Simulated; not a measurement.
Troubleshooting the program: a failed run on CaB₆ (Pm-3m, 7 atoms in the cell). The aim is a self-consistent single point with DFT, PBE, plane waves, default PAW files.

Cell that was meant: a = 4.1384 Å, b = 4.1384 Å, c = 4.1384 Å, α = 90.00°, β = 90.00°, γ = 90.00°.

Part of the input:

```yaml
    - [0.000000, 4.138440, 0.000000]
    - [0.000000, 0.000000, 4.138440]
  atoms:
    - { symbol: Ca, pos: [0.000000, 0.000000, 0.000000] }
    - { symbol: B, position: [0.201680, 0.500000, 0.500000] }
    - { symbol: B, position: [0.798320, 0.500000, 0.500000] }
    - { symbol: B, position: [0.500000, 0.201680, 0.500000] }
```

Output (repeated stretches shortened):

```
Error: YAML parse error: error: line 8 column 21: unknown field `pos`, expected one of symbol, position, position_ang, spin, spin_axis, wyckoff
  --> <input>:8:21
   |
 6 |     - [0.000000, 0.000000, 4.138440]
 7 |   atoms:
 8 |     - { symbol: Ca, pos: [0.000000, 0.000000, 0.000000] }
   |                     ^ unknown field `pos`, expected one of symbol, position, position_ang, spin, spin_axis, wyckoff
 9 |     - { symbol: B, position: [0.201680, 0.500000, 0.500000] }
10 |     - { symbol: B, position: [0.798320, 0.500000, 0.500000] }
   |
```

### Question
From the messages shown, name the fault and mend the input.

### Answer
The program does not know the word pos. To fix it, write position. The program stopped before any SCF iteration.

The sound input it was made from differs as follows (other fixes are possible):
```diff
-    - { symbol: Ca, pos: [0.000000, 0.000000, 0.000000] }
+    - { symbol: Ca, position: [0.000000, 0.000000, 0.000000] }
```

With that input, the run converged in 6 iterations: free energy E − TS (on the zero of these files) -2755.2114 eV; pressure 1.03 GPa; largest force (vector length) 0.005 eV/Å (DFT, PBE, plane waves, default PAW files).

On the sound input: the starting cell comes from a database of computed structures (which also holds hypothetical and non-ambient phases and stackings), without a prior relaxation at this level. The program's pressure includes its estimate of the finite-basis (Pulay) stress.
